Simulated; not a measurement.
DFT, PBE, plane waves, the program's default PAW files: ZrO2 (from the phase in space group 61, mp-1190186) (O16Zr8), 24 atoms. Basis and mesh were picked for this test and aren't claimed converged.

cell: 5.10, 10.09, 5.27 Å; 90, 90, 90°
task: single point
k mesh: 4×2×4
hamiltonian.xc: pbe
kind of files: paw
scf.occupations.method: fermi_dirac
scf.occupations.width: 0.05 eV
output.forces: true
binding of workers (--pin): off
k-point pools (--kpoint-pools): 1
memory maximum (--max-ram): 8GiB
accuracy: medium (default)
basis.precision: auto (default)
basis.xc_grid: 2 (default)
scf.eigensolver.kind: auto (default)
scf.mixing.algorithm: auto (default)
scf.mixing.preconditioner: auto (default)
scf.convergence.dr2_threshold: 2.71247e-07 (default)
scf.lower_state_search: light (default)
k-points after symmetry: 18
bands at the start: 120
electrons: 192
plane waves at Γ: 5285
cutoff (eV): 420
FFT grid: 36×72×36
symmetry operations: 8

One run each. The counts of a restarted run leave out the earlier run.

All on 4 threads. Base settings, kept where nothing else is said: earlier_run = none (default) (scf.initial_density.chi_scale, scf.initial_density.normalization, checkpoint.read, checkpoint.density_extrapolation, kpoints.initial_grid not set). The settings tried:
- checkpoint.read = first.ck, earlier_run = first_atom_moved_ang=0.03 orbitals_saved=true, checkpoint.density_extrapolation = none
- checkpoint.read = first.ck, earlier_run = first_atom_moved_ang=0.1 orbitals_saved=false
- checkpoint.read = first.ck, earlier_run = first_atom_moved_ang=0 orbitals_saved=true scf.convergence.dr2_threshold=0.001
- checkpoint.read = first.ck, earlier_run = first_atom_moved_ang=0.1 orbitals_saved=false, checkpoint.density_extrapolation = none
- checkpoint.read = first.ck, earlier_run = first_atom_moved_ang=0 orbitals_saved=false hamiltonian.xc=lda
- checkpoint.read = first.ck, earlier_run = first_atom_moved_ang=0 orbitals_saved=false scf.convergence.dr2_threshold=0.001
- checkpoint.read = first.ck, earlier_run = first_atom_moved_ang=0.3 orbitals_saved=false
- checkpoint.read = first.ck, earlier_run = first_atom_moved_ang=0.03 orbitals_saved=false
- scf.initial_density.chi_scale = 0.1
- scf.initial_density.chi_scale = 0, scf.initial_density.normalization = cell
- checkpoint.read = first.ck, earlier_run = first_atom_moved_ang=0.1 orbitals_saved=false, checkpoint.density_extrapolation = follow_atoms
- kpoints.initial_grid = auto
- checkpoint.read = first.ck, earlier_run = first_atom_moved_ang=0 orbitals_saved=false kpoints.mp_grid.grid=2×1×2
- the base settings

Question: Which settings need the fewest SCF iterations (all cycles of the run, searches included), which the most, and do any fail to converge?

Answer: Fewest SCF iterations (all cycles of the run, searches included), with those close behind: checkpoint.read = first.ck, earlier_run = first_atom_moved_ang=0 orbitals_saved=false scf.convergence.dr2_threshold=0.001 (3); checkpoint.read = first.ck, earlier_run = first_atom_moved_ang=0 orbitals_saved=true scf.convergence.dr2_threshold=0.001 (3); checkpoint.read = first.ck, earlier_run = first_atom_moved_ang=0.03 orbitals_saved=false (5); checkpoint.read = first.ck, earlier_run = first_atom_moved_ang=0 orbitals_saved=false kpoints.mp_grid.grid=2×1×2 (6). Most among those that reach the base run's result: kpoints.initial_grid = auto (12); scf.initial_density.chi_scale = 0, scf.initial_density.normalization = cell (10); scf.initial_density.chi_scale = 0.1 (9). All converged.

```json
[
 {"setting": "checkpoint.read = first.ck, earlier_run = first_atom_moved_ang=0 orbitals_saved=false scf.convergence.dr2_threshold=0.001", "SCF iterations (all cycles of the run, searches included)": "3", "applications of H to a band": "24196", "end": "converged"},
 {"setting": "checkpoint.read = first.ck, earlier_run = first_atom_moved_ang=0 orbitals_saved=true scf.convergence.dr2_threshold=0.001", "SCF iterations (all cycles of the run, searches included)": "3", "applications of H to a band": "15690", "end": "converged"},
 {"setting": "checkpoint.read = first.ck, earlier_run = first_atom_moved_ang=0.03 orbitals_saved=false", "SCF iterations (all cycles of the run, searches included)": "5", "applications of H to a band": "29501", "end": "converged"},
 {"setting": "checkpoint.read = first.ck, earlier_run = first_atom_moved_ang=0 orbitals_saved=false kpoints.mp_grid.grid=2×1×2", "SCF iterations (all cycles of the run, searches included)": "6", "applications of H to a band": "31121", "end": "converged"},
 {"setting": "the base settings", "SCF iterations (all cycles of the run, searches included)": "7", "applications of H to a band": "30633", "end": "converged"},
 {"setting": "checkpoint.read = first.ck, earlier_run = first_atom_moved_ang=0.1 orbitals_saved=false", "SCF iterations (all cycles of the run, searches included)": "7", "applications of H to a band": "37243", "end": "converged"},
 {"setting": "checkpoint.read = first.ck, earlier_run = first_atom_moved_ang=0.3 orbitals_saved=false", "SCF iterations (all cycles of the run, searches included)": "7", "applications of H to a band": "35066", "end": "converged"},
 {"setting": "checkpoint.read = first.ck, earlier_run = first_atom_moved_ang=0.1 orbitals_saved=false, checkpoint.density_extrapolation = follow_atoms", "SCF iterations (all cycles of the run, searches included)": "7", "applications of H to a band": "37243", "end": "converged"},
 {"setting": "checkpoint.read = first.ck, earlier_run = first_atom_moved_ang=0 orbitals_saved=false hamiltonian.xc=lda", "SCF iterations (all cycles of the run, searches included)": "7", "applications of H to a band": "35327", "end": "converged"},
 {"setting": "checkpoint.read = first.ck, earlier_run = first_atom_moved_ang=0.1 orbitals_saved=false, checkpoint.density_extrapolation = none", "SCF iterations (all cycles of the run, searches included)": "8", "applications of H to a band": "38772", "end": "converged"},
 {"setting": "checkpoint.read = first.ck, earlier_run = first_atom_moved_ang=0.03 orbitals_saved=true, checkpoint.density_extrapolation = none", "SCF iterations (all cycles of the run, searches included)": "8", "applications of H to a band": "32454", "end": "converged"},
 {"setting": "scf.initial_density.chi_scale = 0.1", "SCF iterations (all cycles of the run, searches included)": "9", "applications of H to a band": "37259", "end": "converged"},
 {"setting": "scf.initial_density.chi_scale = 0, scf.initial_density.normalization = cell", "SCF iterations (all cycles of the run, searches included)": "10", "applications of H to a band": "41547", "end": "converged"},
 {"setting": "kpoints.initial_grid = auto", "SCF iterations (all cycles of the run, searches included)": "12", "applications of H to a band": "35916", "end": "converged"}
]
```

Keys are those of the program.
